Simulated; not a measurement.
The (110) surface of C54 TiSi2 in its 1x1 cell (cut with top plane 2 Si, bottom plane 2 Si), outermost plane spacing 0.68 Å in the ideal cut

Computed with r2SCAN, at the PBE geometry (plane waves to 500 eV, PAW).

Slab: 36 atoms, Si24Ti12, 11.7 Å thick in the ideal cut, before the PBE relaxation; k 8x5x1, smearing 0.1 eV, dipole-corrected; single point; on the structure that PBE left under its start's symmetry; no spin, no spin-orbit, no U.

The surface energy (mean of both faces) comes out as 2.30 J/m² and the work function of the top face is 4.10 eV. The cost is roughly 10 core-minutes.
